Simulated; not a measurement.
# By hand: formation energy of KC3 (I4/mmm) from the elements

Subject: the formation energy of KC3 (I4/mmm) from the elements. Reaction: 3 C (graphite) + K (bcc) → KC3 (I4/mmm). Negative: the products are lower in energy. The value is per atom of the solid.

KC3 (I4/mmm), 8 atoms in the primitive cell, which is half the conventional one; this is a structure built by hand that this text hasn't matched to a measured one. Conventional cell: a = 5.672 Å, b = 5.672 Å, c = 16.002 Å, α = 90.00°, β = 90.00°, γ = 90.00°.

Method: PAW, neutral cells at 0 K with nuclei at rest, on structures from PBE+D3(BJ). The program runs with its default PAW set. Other levels take these structures. The lattices are those relaxed with PBE+D3(BJ), so at other levels the solids can be strained, which adds to the spread. The r2SCAN runs included a D4 dispersion term, which is taken off here; the PBEsol runs had none.

Total energies of the cells in eV, at zero smearing width. They compare only within one column; the weights balance every element.

| cell | atoms | weight | r2SCAN | PBEsol |
|---|---|---|---|---|
| KC3 (I4/mmm) | 8 | +1 | -4590.61474 | -4506.93163 |
| C (graphite) | 4 | −3/2 | -1006.66207 | -986.75221 |
| K (bcc) | 1 | −2 | -1542.47049 | -1516.02774 |

r2SCAN: (-4590.61474) − 3/2 × (-1006.66207) − 2 × (-1542.47049) = 4.319 eV; dividing by 8 atoms gives 0.54 eV/atom.

PBEsol: (-4506.93163) − 3/2 × (-986.75221) − 2 × (-1516.02774) = 5.252 eV; dividing by 8 atoms gives 0.66 eV/atom.

What follows from the r2SCAN value: A formula unit of KC3 has 4 atoms, so it forms with 0.5399 × 4 = 2.160 eV, or 208.4 kJ/mol at 96.485 kJ/mol per eV.
